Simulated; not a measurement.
rock salt PbTe, (001) cell, strained to PbTe +3.0% (held in plane at the lattice of PbTe strained by +3 %): strain +3.00 and +3.00 % in plane, -0.39 % along the normal after relaxing.

```yaml
crystal:
  lattice:
    - [4.78465, 0.00000, 0.00000]
    - [0.00000, 4.78465, 0.00000]
    - [0.00000, 0.00000, 6.54381]
  atoms:
    - { symbol: Pb, position: [0.00000, 0.00000, 0.00000] }
    - { symbol: Te, position: [0.50000, 0.50000, 0.00000] }
    - { symbol: Pb, position: [0.50000, 0.50000, 0.50000] }
    - { symbol: Te, position: [0.00000, 0.00000, 0.50000] }
```

Methods: PBE (plane waves to 420 eV, PAW); PBE with spin-orbit coupling (plane waves to 420 eV, PAW); HSE06 (plane waves to 420 eV, PAW); HSE06 with spin-orbit coupling (plane waves to 420 eV, PAW). Geometries and values that name no level are of the first. Values not marked SOC have no spin–orbit coupling. Its k-point mesh 7×7×5, Fermi–Dirac width 0.01 eV. HSE06 ran on meshes of its own (4×4×3); its edges and gaps are taken over the mesh and over extra points off it, mostly where PBE has its edges.

All levels ran on one geometry.

| level | mesh | gap (eV) | valence edge over the mean potential (eV) | conduction edge (eV) |
|---|---|---|---|---|
| PBE | 7×7×5 | 0.87 | 1.23 | 2.10 |
| HSE06 | 4×4×3 | ? | ? | ? |
| PBE+SOC | 7×7×5 | 0.07 | – | – |
| HSE06+SOC | 4×4×3 | ? | ? | ? |

Task: Complete the blanks.

Result: 
- HSE06, gap (eV): 1.29
- HSE06, valence edge over the mean potential (eV): 0.94
- HSE06, conduction edge (eV): 2.23
- HSE06+SOC, gap (eV): 0.36
- HSE06+SOC, valence edge over the mean potential (eV): 1.05
- HSE06+SOC, conduction edge (eV): 1.41
